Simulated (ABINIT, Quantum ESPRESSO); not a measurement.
An ABINIT input for a self-consistent single point of a sheet of TiSe2 (3 atoms in the cell) (DFT, PBE, plane waves, PAW (JTH v2.0 PBE PAW)):

```
# TiSe2, JTH v2.0 PBE PAW
pp_dirpath "./"
pseudos "Ti.GGA_PBE-JTH.xml, Se.GGA_PBE-JTH.xml"
acell 6.6966167987 6.6966178843 32.0120040149
rprim
         1.0000000000    0.0000000000    0.0000000000
        -0.5000000600    0.8660253691    0.0000000000
         0.0000000000    0.0000000000    1.0000000000
natom 3
ntypat 2
znucl 22 34
typat 1 2 2
xred
         0.0187840000    0.0023940000    0.4971430000
         0.3435160000    0.6496190000    0.5873420000
         0.6377010000    0.3479880000    0.4155150000
ecut 816 eV
pawecutdg 1633 eV
pawovlp -1
pawxcdev 0
occopt 7
tsmear 0.05 eV
nband 17
kptopt 1
ngkpt 6 6 1
nshiftk 1
shiftk 0 0 0
nstep 50
toldfe 1.0e-09
diemac 10
prtwf 0
prtden 0
```

Question: Write the same calculation as an input for Quantum ESPRESSO.

Answer: This is the input that was run; spellings and numerical settings could be chosen otherwise.

```fortran
&control
   calculation = 'scf'
   prefix = 'tise2'
   outdir = './tmp/'
   pseudo_dir = './'
   verbosity = 'high'
   tprnfor = .true.
   tstress = .true.
/
&system
   ibrav = 0
   nat = 3
   ntyp = 2
   ecutwfc = 50
   ecutrho = 400
   occupations = 'smearing'
   smearing = 'gaussian'
   degauss = 0.0036749
/
&electrons
   conv_thr = 1.0d-10
   mixing_beta = 0.4
/
ATOMIC_SPECIES
Ti    47.8670  ti_pbe_v1.4.uspp.F.UPF
Se    78.9710  se_pbe_v1.uspp.F.UPF
ATOMIC_POSITIONS crystal
Ti    0.0187840000    0.0023940000    0.4971430000
Se    0.3435160000    0.6496190000    0.5873420000
Se    0.6377010000    0.3479880000    0.4155150000
K_POINTS automatic
6 6 1  0 0 0
CELL_PARAMETERS angstrom
   3.5436970000     0.0000000000     0.0000000000
  -1.7718490000     3.0689320000     0.0000000000
   0.0000000000     0.0000000000    16.9400230000
```

Basis settings and potentials, where a program has them, do not carry over. This input uses DFT, PBE, plane waves, GBRV 1.5 ultrasoft (PBE) pseudopotentials.

The starting cell was generated: these elements placed on a structure prototype, without a prior relaxation; it need not be a known phase or ordering of this composition. Its atoms were displaced at random. For this run, on top of that: lattice scaled in the plane by 0.98.
